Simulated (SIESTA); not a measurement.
**Refining one setting for Zn3P2O8 (P2_1/c, 26 atoms in the cell)**

```xyz
26
Lattice="5.1610 0.0000 0.0000 0.0000 8.6466 0.0000 -4.4077 0.0000 7.6804" Properties=species:S:1:pos:R:3 pbc="T T T"
Zn     3.2559     7.4543     2.9175
Zn    -2.5026     1.1923     4.7630
Zn    -0.2987     3.1310     0.9227
Zn     1.0520     5.5156     6.7577
Zn    -2.2039     4.3233     3.8402
Zn     0.0000     0.0000     0.0000
P      2.5607     1.6524     1.5082
P     -1.8074     6.9941     6.1722
P      0.3965     5.9757     2.3320
P      0.3568     2.6708     5.3484
O      3.1046     3.0844     1.9373
O     -2.3513     5.5622     5.7431
O     -0.1475     7.4077     1.9029
O      0.9008     1.2389     5.7775
O      2.5783     0.6922     2.7628
O     -1.8250     7.9543     4.9176
O      0.3789     5.0155     1.0774
O      0.3744     3.6310     6.6030
O      1.0819     1.7118     0.9758
O     -0.3286     6.9347     6.7046
O      1.8753     6.0351     2.8644
O     -1.1220     2.6114     4.8160
O      1.3151     3.1930     4.2336
O     -0.5618     5.4536     3.4468
O     -2.7657     7.5163     7.2871
O      3.5190     1.1303     0.3934
```

Level of theory: SIESTA with LDA PW92, numerical atomic orbitals DZP, PseudoDojo LDA standard norm-conserving potentials (rewritten from UPF to PSML).

The starting cell comes from a database of computed structures (which also holds hypothetical and non-ambient phases and stackings), without a prior relaxation at this level. Its lattice was rescaled by a random factor within 2.5 % of one. Values carry the incompleteness of an atom-centred basis. In the base run, with a pressure of about -15 GPa the cell is away from its equilibrium volume at this level.

Held fixed: XC.functional = LDA; XC.authors = PW92; potentials = PseudoDojo LDA standard; PAO.BasisSize = DZP; PAO.EnergyShift = 0.01 Ry; MeshCutoff = 400 Ry; OccupationFunction = FD; ElectronicTemperature = 10 K; MaxSCFIterations = 150; SCF.Mixer.Method = Pulay; SCF.Mixer.Weight = 0.2; SCF.Mixer.History = 8; SCF.DM.Tolerance = 1.0E-05.

ΔF is the free energy per atom less that of the last row (15 8 9).

The series runs over kgrid.MonkhorstPack = 1 1 1; 2 1 1; 3 2 2; 4 2 2; 4 2 3; 5 3 3; 6 3 4; 7 4 4; 8 5 5; 10 5 6; 12 6 7; 15 8 9.

### Question
From which setting on does the largest force stay within 0.02 eV/Å of the last one?

### Answer
From kgrid.MonkhorstPack = 3 2 2 on; the one before it is off by 0.036 eV/Å. The value it settles on is 0.481 eV/Å at this level of theory and with the other settings as held.

### Question
From which setting on does the gap on the mesh stay within 0.01 eV of the last one?

### Answer
From kgrid.MonkhorstPack = 4 2 2 on; the one before it is off by 0.020 eV.

```csv
kgrid.MonkhorstPack,ΔF (meV/atom),pressure (GPa),largest force (eV/Å),gap on the mesh (eV),k-points,iterations
1 1 1,54.1,-14.80,0.950,3.714,1,14
2 1 1,10.5,-14.62,0.517,3.698,2,14
3 2 2,0.11,-14.66,0.481,3.731,8,13
4 2 2,0.03,-14.66,0.481,3.710,12,13
4 2 3,0.01,-14.66,0.481,3.710,15,13
5 3 3,0.00,-14.65,0.481,3.718,23,14
6 3 4,0.00,-14.65,0.481,3.710,41,14
7 4 4,0.00,-14.65,0.481,3.714,60,14
8 5 5,0.00,-14.65,0.481,3.710,103,14
10 5 6,0.00,-14.65,0.481,3.710,158,14
12 6 7,0.00,-14.65,0.481,3.710,261,14
15 8 9,0.00,-14.65,0.481,3.711,545,14
```

Gaps are taken between levels on the mesh.
